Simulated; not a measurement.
Ti2N, pressure series

Take Ti2N in the anti-rutile structure (space group P4_2/mnm, No. 136; a = 4.902 Å, c = 3.003 Å) as the base.

Cell and atoms are relaxed at each pressure.

Level of theory: PBEsol/PAW, without spin-orbit coupling.

Notes on the quantities. enthalpy: H = E + PV relative to the base's energy.

```tsv
variant	shortest interatomic distance	enthalpy
base	2.058 Å	–
pressure −2 GPa	2.064 Å	-0.15 eV/atom
pressure −1 GPa	2.061 Å	-0.08 eV/atom
pressure 0.3 GPa	2.058 Å	+0.02 eV/atom
pressure 0.7 GPa	2.056 Å	+0.05 eV/atom
pressure 1.5 GPa	2.053 Å	+0.11 eV/atom
pressure 3 GPa	2.048 Å	+0.22 eV/atom
pressure 5 GPa	2.041 Å	+0.37 eV/atom
pressure 7.5 GPa	2.032 Å	+0.55 eV/atom
pressure 10 GPa	2.025 Å	+0.73 eV/atom
```

Load acts through the strain it causes; cell and atoms are relaxed under it. No phonon test of stability was made. No other phases were tried under pressure. The final runs are not spin-polarised.
